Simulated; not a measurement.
The parent structure is Na in the bcc (W type) structure (space group Im-3m, No. 229).

```yaml
crystal:
  lattice:
    - [-2.08537, 2.08537, 2.08537]
    - [2.08537, -2.08537, 2.08537]
    - [2.08537, 2.08537, -2.08537]
  atoms:
    - { symbol: Na, position: [0.00000, 0.00000, 0.00000] }
```

Levels (PAW): PBEsol (420 eV, no spin-orbit coupling); r2SCAN (500 eV, without spin-orbit coupling).

The geometry is relaxed with PBEsol.

PBEsol pressure: 0.0 GPa

With r2SCAN at the same geometry, the pressure goes from zero to 0.3 GPa.

Single points use the geometry relaxed with PBEsol. Their cutoffs differ, which shifts pressures a little. Stability against distortions was not tested.
